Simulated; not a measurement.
Start of a relaxation of cubic SrTiO3 (1 1 0) on LaWN3 (1 1 0), 2 anions of the cut taken off so that formal charges cancel (film strained to the substrate, started from cuts of the bulks and a machine-learned relaxation; slabs La8N28W8 and Sr8Ti8O18, which can lie off the formulas), prepared with a machine-learned potential:

```yaml
crystal:
  lattice:
    - [5.69677, 0.00000, -0.03686]
    - [5.70776, 8.06032, 0.09042]
    - [-2.53263, -0.95642, 22.74365]
  atoms:
    - { symbol: La, position: [0.61098, 0.25223, 0.10997] }
    - { symbol: La, position: [0.11951, 0.75481, 0.11082] }
    - { symbol: La, position: [0.64672, 0.77999, 0.21824] }
    - { symbol: La, position: [0.14411, 0.29125, 0.22278] }
    - { symbol: La, position: [0.71446, 0.28800, 0.35352] }
    - { symbol: La, position: [0.21365, 0.78544, 0.35128] }
    - { symbol: La, position: [0.76238, 0.79154, 0.46703] }
    - { symbol: La, position: [0.27338, 0.29679, 0.47123] }
    - { symbol: N, position: [0.61023, 0.02131, 0.03623] }
    - { symbol: N, position: [0.57743, 0.55646, 0.02674] }
    - { symbol: N, position: [0.67030, 0.76290, 0.10600] }
    - { symbol: N, position: [0.10608, 0.04476, 0.02626] }
    - { symbol: N, position: [0.11042, 0.48961, 0.03116] }
    - { symbol: N, position: [0.13356, 0.26429, 0.11067] }
    - { symbol: N, position: [0.64470, 0.52480, 0.15993] }
    - { symbol: N, position: [0.66020, 0.01602, 0.16778] }
    - { symbol: N, position: [0.72770, 0.26356, 0.22103] }
    - { symbol: N, position: [0.17460, 0.51087, 0.16311] }
    - { symbol: N, position: [0.16007, 0.98958, 0.15409] }
    - { symbol: N, position: [0.19619, 0.76431, 0.23044] }
    - { symbol: N, position: [0.76181, 0.03213, 0.29740] }
    - { symbol: N, position: [0.74098, 0.51404, 0.28760] }
    - { symbol: N, position: [0.78774, 0.76928, 0.34728] }
    - { symbol: N, position: [0.26777, 0.01848, 0.27921] }
    - { symbol: N, position: [0.26594, 0.49010, 0.29020] }
    - { symbol: N, position: [0.25345, 0.26885, 0.35807] }
    - { symbol: N, position: [0.77713, 0.54213, 0.41521] }
    - { symbol: N, position: [0.78623, 0.01405, 0.41782] }
    - { symbol: N, position: [0.85096, 0.27397, 0.46874] }
    - { symbol: N, position: [0.29538, 0.51819, 0.41515] }
    - { symbol: N, position: [0.30278, 0.99429, 0.40869] }
    - { symbol: N, position: [0.30533, 0.77464, 0.48384] }
    - { symbol: N, position: [0.81435, 0.06482, 0.54202] }
    - { symbol: N, position: [0.85487, 0.52733, 0.54078] }
    - { symbol: N, position: [0.36180, 0.02529, 0.53788] }
    - { symbol: N, position: [0.37796, 0.49310, 0.54091] }
    - { symbol: W, position: [0.34248, 0.02834, 0.09614] }
    - { symbol: W, position: [0.84913, 0.52750, 0.09175] }
    - { symbol: W, position: [0.41779, 0.52442, 0.22529] }
    - { symbol: W, position: [0.91764, 0.02746, 0.22681] }
    - { symbol: W, position: [0.47368, 0.03243, 0.34930] }
    - { symbol: W, position: [0.97340, 0.53428, 0.35000] }
    - { symbol: W, position: [0.53393, 0.53733, 0.48039] }
    - { symbol: W, position: [0.02979, 0.04115, 0.47821] }
    - { symbol: Sr, position: [0.87314, 0.28929, 0.60084] }
    - { symbol: Sr, position: [0.35094, 0.80085, 0.59956] }
    - { symbol: Ti, position: [0.09415, 0.55080, 0.59680] }
    - { symbol: Ti, position: [0.63000, 0.01721, 0.59568] }
    - { symbol: O, position: [0.88844, 0.78381, 0.60820] }
    - { symbol: Sr, position: [0.44420, 0.29442, 0.72381] }
    - { symbol: Sr, position: [0.94026, 0.79783, 0.72644] }
    - { symbol: Ti, position: [0.68422, 0.54771, 0.72006] }
    - { symbol: Ti, position: [0.18094, 0.05455, 0.72193] }
    - { symbol: O, position: [0.97641, 0.49455, 0.66290] }
    - { symbol: O, position: [0.39820, 0.06872, 0.66242] }
    - { symbol: O, position: [0.44749, 0.51864, 0.66403] }
    - { symbol: O, position: [0.92075, 0.04736, 0.66410] }
    - { symbol: O, position: [0.95457, 0.28428, 0.73317] }
    - { symbol: O, position: [0.48227, 0.77952, 0.71414] }
    - { symbol: Sr, position: [0.01155, 0.29922, 0.84437] }
    - { symbol: Sr, position: [0.50223, 0.80278, 0.83876] }
    - { symbol: Ti, position: [0.24853, 0.55417, 0.84490] }
    - { symbol: Ti, position: [0.75254, 0.06142, 0.84531] }
    - { symbol: O, position: [0.47646, 0.56202, 0.78489] }
    - { symbol: O, position: [0.01147, 0.01456, 0.78354] }
    - { symbol: O, position: [0.98962, 0.55091, 0.78504] }
    - { symbol: O, position: [0.50297, 0.02475, 0.78549] }
    - { symbol: O, position: [0.52549, 0.28917, 0.83509] }
    - { symbol: O, position: [0.02213, 0.78724, 0.85397] }
    - { symbol: Sr, position: [0.56588, 0.31481, 0.96303] }
    - { symbol: Sr, position: [0.06106, 0.82619, 0.96300] }
    - { symbol: Ti, position: [0.80250, 0.56616, 0.96718] }
    - { symbol: Ti, position: [0.37247, 0.02186, 0.97167] }
    - { symbol: O, position: [0.08608, 0.51549, 0.90715] }
    - { symbol: O, position: [0.51808, 0.07933, 0.90950] }
    - { symbol: O, position: [0.59330, 0.51253, 0.90588] }
    - { symbol: O, position: [0.02360, 0.06415, 0.90389] }
    - { symbol: O, position: [0.58724, 0.79333, 0.95312] }
```

Method: PBE (plane waves to 420 eV, PAW). Spin–orbit coupling is left out; the runs are not spin-polarised. Its k-point mesh 5×3×1, Fermi–Dirac width 0.05 eV.

Held fixed: cell quantities a, b, gamma; free forces relaxed under 0.04 eV/Å.

**Question.** What does it relax into, and how much energy is released?

**Answer.** The energy falls by 1.326 eV, and the end has space group P1.

```yaml
crystal:
  lattice:
    - [5.69620, 0.00123, -0.08820]
    - [5.70865, 8.05838, 0.17130]
    - [-2.73718, -0.58409, 22.80390]
  atoms:
    - { symbol: La, position: [0.53072, 0.30402, 0.10858] }
    - { symbol: La, position: [0.04452, 0.81092, 0.10366] }
    - { symbol: La, position: [0.60834, 0.79276, 0.22133] }
    - { symbol: La, position: [0.11691, 0.29913, 0.22803] }
    - { symbol: La, position: [0.68443, 0.29127, 0.35405] }
    - { symbol: La, position: [0.18275, 0.79806, 0.34856] }
    - { symbol: La, position: [0.74879, 0.78965, 0.46644] }
    - { symbol: La, position: [0.26392, 0.29537, 0.47206] }
    - { symbol: N, position: [0.52380, 0.06673, 0.03929] }
    - { symbol: N, position: [0.54076, 0.58233, 0.02865] }
    - { symbol: N, position: [0.66434, 0.77680, 0.11249] }
    - { symbol: N, position: [0.14135, 0.98314, 0.03103] }
    - { symbol: N, position: [0.09139, 0.49217, 0.04011] }
    - { symbol: N, position: [0.00874, 0.28339, 0.10454] }
    - { symbol: N, position: [0.55865, 0.56195, 0.15776] }
    - { symbol: N, position: [0.57093, 0.06780, 0.16540] }
    - { symbol: N, position: [0.70914, 0.28023, 0.22531] }
    - { symbol: N, position: [0.14077, 0.49426, 0.16854] }
    - { symbol: N, position: [0.13128, 0.99733, 0.15822] }
    - { symbol: N, position: [0.08736, 0.78176, 0.22650] }
    - { symbol: N, position: [0.67079, 0.06200, 0.29203] }
    - { symbol: N, position: [0.67271, 0.55688, 0.28300] }
    - { symbol: N, position: [0.77720, 0.77829, 0.34867] }
    - { symbol: N, position: [0.22392, 0.00359, 0.28403] }
    - { symbol: N, position: [0.23695, 0.49695, 0.29219] }
    - { symbol: N, position: [0.16827, 0.27884, 0.35277] }
    - { symbol: N, position: [0.70848, 0.56561, 0.40987] }
    - { symbol: N, position: [0.73573, 0.04322, 0.41635] }
    - { symbol: N, position: [0.84726, 0.27519, 0.46671] }
    - { symbol: N, position: [0.27161, 0.50744, 0.41735] }
    - { symbol: N, position: [0.28490, 0.98764, 0.40841] }
    - { symbol: N, position: [0.24995, 0.77500, 0.48389] }
    - { symbol: N, position: [0.78215, 0.08487, 0.54178] }
    - { symbol: N, position: [0.84708, 0.53238, 0.53549] }
    - { symbol: N, position: [0.35745, 0.01722, 0.53544] }
    - { symbol: N, position: [0.39886, 0.47139, 0.54134] }
    - { symbol: W, position: [0.28146, 0.05982, 0.10026] }
    - { symbol: W, position: [0.78457, 0.55883, 0.09963] }
    - { symbol: W, position: [0.34832, 0.54908, 0.22621] }
    - { symbol: W, position: [0.84790, 0.05510, 0.22631] }
    - { symbol: W, position: [0.42056, 0.04423, 0.34913] }
    - { symbol: W, position: [0.91739, 0.55163, 0.34868] }
    - { symbol: W, position: [0.49484, 0.54431, 0.47866] }
    - { symbol: W, position: [0.98898, 0.05413, 0.47842] }
    - { symbol: Sr, position: [0.89783, 0.28382, 0.60415] }
    - { symbol: Sr, position: [0.36609, 0.78456, 0.60158] }
    - { symbol: Ti, position: [0.09349, 0.54758, 0.59150] }
    - { symbol: Ti, position: [0.62811, 0.00841, 0.59158] }
    - { symbol: O, position: [0.91417, 0.77810, 0.60099] }
    - { symbol: Sr, position: [0.49678, 0.28311, 0.72345] }
    - { symbol: Sr, position: [0.01025, 0.78168, 0.72572] }
    - { symbol: Ti, position: [0.74388, 0.53611, 0.72114] }
    - { symbol: Ti, position: [0.23790, 0.04088, 0.72242] }
    - { symbol: O, position: [0.03838, 0.47484, 0.65834] }
    - { symbol: O, position: [0.43988, 0.07694, 0.65902] }
    - { symbol: O, position: [0.49565, 0.52124, 0.66533] }
    - { symbol: O, position: [0.99148, 0.03015, 0.66510] }
    - { symbol: O, position: [0.02106, 0.27122, 0.73200] }
    - { symbol: O, position: [0.55455, 0.76916, 0.71279] }
    - { symbol: Sr, position: [0.06783, 0.28004, 0.84493] }
    - { symbol: Sr, position: [0.57716, 0.78011, 0.84032] }
    - { symbol: Ti, position: [0.32462, 0.52749, 0.84523] }
    - { symbol: Ti, position: [0.81290, 0.03864, 0.84328] }
    - { symbol: O, position: [0.57730, 0.54221, 0.78737] }
    - { symbol: O, position: [0.10606, 0.00201, 0.78673] }
    - { symbol: O, position: [0.07512, 0.53923, 0.78123] }
    - { symbol: O, position: [0.59957, 0.00517, 0.78172] }
    - { symbol: O, position: [0.59176, 0.27057, 0.83362] }
    - { symbol: O, position: [0.12997, 0.76602, 0.85313] }
    - { symbol: Sr, position: [0.62114, 0.26761, 0.96003] }
    - { symbol: Sr, position: [0.08007, 0.77543, 0.95605] }
    - { symbol: Ti, position: [0.79948, 0.55456, 0.97657] }
    - { symbol: Ti, position: [0.36199, 0.99267, 0.97899] }
    - { symbol: O, position: [0.15635, 0.50493, 0.90425] }
    - { symbol: O, position: [0.63104, 0.03787, 0.90388] }
    - { symbol: O, position: [0.69033, 0.46428, 0.91169] }
    - { symbol: O, position: [0.08506, 0.07818, 0.91153] }
    - { symbol: O, position: [0.63467, 0.77418, 0.95403] }
```
